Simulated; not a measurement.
rock salt KCl, (001) cell, on its own PBE lattice.

```
CELL_PARAMETERS angstrom
      4.51134     0.00000     0.00000
      0.00000     4.51134     0.00000
      0.00000     0.00000     6.38000
ATOMIC_POSITIONS crystal
  K  0.00000 0.00000 0.00000
  Cl 0.50000 0.50000 0.00000
  K  0.50000 0.50000 0.50000
  Cl 0.00000 0.00000 0.50000
```

Values marked by level come from PBE (plane waves to 420 eV, PAW); PBE with spin-orbit coupling (plane waves to 420 eV, PAW); HSE06 (plane waves to 420 eV, PAW). Geometries and values that name no level are of the first. Values not marked SOC have no spin–orbit coupling; PBE gaps are too small against experiment. Its k-point mesh 7×7×5, Fermi–Dirac width 0.01 eV. HSE06 ran on meshes of its own (5×5×3); its edges and gaps are taken over the mesh and over extra points off it, mostly where PBE has its edges.

All levels ran on one geometry.

| level | mesh | gap (eV) | valence edge over the mean potential (eV) | conduction edge (eV) |
|---|---|---|---|---|
| PBE | 7×7×5 | 5.05 | -1.71 | 3.34 |
| HSE06 | 5×5×3 | [?] | [?] | [?] |
| PBE+SOC | 7×7×5 | 5.01 | -1.67 | 3.34 |

Task: Complete the blanks.

Result: 
- HSE06, gap (eV): 6.35
- HSE06, valence edge over the mean potential (eV): -2.69
- HSE06, conduction edge (eV): 3.66
